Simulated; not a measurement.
A structure of cubic LaAlO3 (1 1 1) on wurtzite GaN (0 0 1) (film strained to the substrate, faces as cut) off equilibrium:

```yaml
crystal:
  lattice:
    - [5.57456, 0.00000, 0.02588]
    - [-2.78728, 4.82771, 0.03100]
    - [0.82324, -1.22679, 26.97493]
  atoms:
    - { symbol: Ga, position: [0.02063, 0.37283, 0.06933] }
    - { symbol: Ga, position: [0.35625, 0.03846, 0.07680] }
    - { symbol: Ga, position: [0.69805, 0.70570, 0.06891] }
    - { symbol: Ga, position: [0.34753, 0.39407, 0.16513] }
    - { symbol: Ga, position: [0.68471, 0.05564, 0.16691] }
    - { symbol: Ga, position: [0.01031, 0.71984, 0.16925] }
    - { symbol: N, position: [0.01290, 0.38858, 0.14744] }
    - { symbol: N, position: [0.34664, 0.04959, 0.15113] }
    - { symbol: N, position: [0.68793, 0.72130, 0.14737] }
    - { symbol: N, position: [0.35801, 0.36802, 0.06254] }
    - { symbol: N, position: [0.68591, 0.03398, 0.05859] }
    - { symbol: N, position: [0.03709, 0.70983, 0.05069] }
    - { symbol: Ga, position: [0.00529, 0.40629, 0.26408] }
    - { symbol: Ga, position: [0.33935, 0.07661, 0.26307] }
    - { symbol: Ga, position: [0.66885, 0.73993, 0.26408] }
    - { symbol: Ga, position: [0.32936, 0.42522, 0.36031] }
    - { symbol: Ga, position: [0.66242, 0.09225, 0.36024] }
    - { symbol: Ga, position: [0.99748, 0.76035, 0.35988] }
    - { symbol: N, position: [0.99797, 0.42093, 0.33789] }
    - { symbol: N, position: [0.33232, 0.08915, 0.33728] }
    - { symbol: N, position: [0.66377, 0.75423, 0.33786] }
    - { symbol: N, position: [0.33941, 0.40466, 0.24142] }
    - { symbol: N, position: [0.67417, 0.06990, 0.24232] }
    - { symbol: N, position: [0.00482, 0.73568, 0.24342] }
    - { symbol: Ga, position: [0.98650, 0.44530, 0.45658] }
    - { symbol: Ga, position: [0.32467, 0.11320, 0.45680] }
    - { symbol: Ga, position: [0.65516, 0.77453, 0.45663] }
    - { symbol: Ga, position: [0.28943, 0.46056, 0.55343] }
    - { symbol: Ga, position: [0.65223, 0.10807, 0.55296] }
    - { symbol: Ga, position: [0.00310, 0.82193, 0.55350] }
    - { symbol: N, position: [0.96862, 0.46124, 0.52922] }
    - { symbol: N, position: [0.33339, 0.14023, 0.52947] }
    - { symbol: N, position: [0.64806, 0.77468, 0.52919] }
    - { symbol: N, position: [0.32166, 0.43923, 0.43339] }
    - { symbol: N, position: [0.65718, 0.10457, 0.43342] }
    - { symbol: N, position: [0.99264, 0.77545, 0.43317] }
    - { symbol: La, position: [0.63871, 0.47548, 0.64209] }
    - { symbol: O, position: [0.21793, 0.45625, 0.62191] }
    - { symbol: O, position: [0.04706, 0.89632, 0.62208] }
    - { symbol: O, position: [0.66060, 0.06803, 0.62126] }
    - { symbol: La, position: [0.29720, 0.82084, 0.71361] }
    - { symbol: Al, position: [0.97012, 0.14687, 0.66491] }
    - { symbol: O, position: [0.74636, 0.82727, 0.70525] }
    - { symbol: O, position: [0.85773, 0.37229, 0.70504] }
    - { symbol: O, position: [0.29521, 0.26287, 0.70502] }
    - { symbol: La, position: [0.95338, 0.16777, 0.79464] }
    - { symbol: Al, position: [0.62501, 0.49437, 0.75482] }
    - { symbol: O, position: [0.50147, 0.16204, 0.78559] }
    - { symbol: O, position: [0.40543, 0.62171, 0.78556] }
    - { symbol: O, position: [0.96278, 0.71732, 0.78515] }
    - { symbol: La, position: [0.60611, 0.51212, 0.88146] }
    - { symbol: Al, position: [0.28150, 0.84040, 0.83155] }
    - { symbol: O, position: [0.06233, 0.51191, 0.86635] }
    - { symbol: O, position: [0.15795, 0.06404, 0.86568] }
    - { symbol: O, position: [0.61682, 0.96645, 0.86565] }
    - { symbol: La, position: [0.25887, 0.85399, 0.95824] }
    - { symbol: Al, position: [0.93601, 0.18239, 0.91143] }
    - { symbol: O, position: [0.84875, 0.86407, 0.94440] }
    - { symbol: O, position: [0.69212, 0.27344, 0.94404] }
    - { symbol: O, position: [0.25617, 0.42849, 0.94503] }
```

Method: PBE (plane waves to 420 eV, PAW). No spin–orbit coupling; the runs are not spin-polarised. Its k-point mesh 5×5×1, Fermi–Dirac width 0.05 eV.

### Question
What forces act on the atoms (eV/Å, in the order given), and what is the pressure?

### Answer
```
atom      Fx      Fy      Fz
----  ------  ------  ------
Ga1   -0.198   0.321  -0.053
Ga2   -0.100  -0.346   0.086
Ga3    0.350   0.099  -0.132
Ga4    0.029  -0.063   0.902
Ga5   -0.066   0.046   0.773
Ga6    0.057   0.047   0.471
N7     0.084  -0.079  -0.427
N8     0.003   0.080  -0.564
N9    -0.123  -0.051  -0.452
N10   -0.010   0.047  -0.413
N11    0.045   0.027  -0.298
N12    0.006   0.007  -0.148
Ga13   0.018  -0.009   0.383
Ga14   0.008   0.015   0.431
Ga15  -0.016  -0.009   0.386
Ga16  -0.026   0.005   0.178
Ga17   0.026  -0.018   0.173
Ga18   0.001   0.005   0.205
N19   -0.011   0.021  -0.282
N20   -0.006  -0.019  -0.266
N21    0.029   0.010  -0.270
N22    0.005   0.014  -0.424
N23    0.013  -0.002  -0.493
N24    0.001   0.003  -0.501
Ga25  -0.092   0.006  -0.040
Ga26   0.057   0.093  -0.041
Ga27   0.043  -0.081  -0.066
Ga28   0.148   0.111  -0.146
Ga29  -0.176   0.076  -0.135
Ga30   0.032  -0.182  -0.129
N31    0.231   0.007   0.196
N32   -0.105  -0.213   0.188
N33   -0.130   0.159   0.183
N34    0.017  -0.012  -0.028
N35   -0.002   0.011  -0.040
N36   -0.015  -0.002  -0.045
La37   0.006   0.015  -0.900
O38    0.145  -0.117   0.467
O39   -0.182  -0.067   0.465
O40    0.010   0.172   0.504
La41   0.001   0.024  -1.063
Al42  -0.003   0.009  -1.140
O43   -0.038  -0.036   0.610
O44   -0.007   0.026   0.628
O45    0.024  -0.016   0.648
La46   0.009   0.001  -0.802
Al47  -0.007  -0.030  -0.643
O48   -0.002  -0.045   0.360
O49   -0.060   0.013   0.395
O50    0.024   0.020   0.412
La51   0.001   0.002   0.268
Al52   0.007   0.031  -0.441
O53   -0.039   0.101   0.192
O54    0.127  -0.017   0.181
O55   -0.063  -0.072   0.147
La56  -0.008  -0.052   0.027
Al57  -0.027  -0.054   0.451
O58    0.226   0.108   0.009
O59   -0.051  -0.355  -0.019
O60   -0.221   0.214   0.082
```

Pressure: 1.12 GPa.
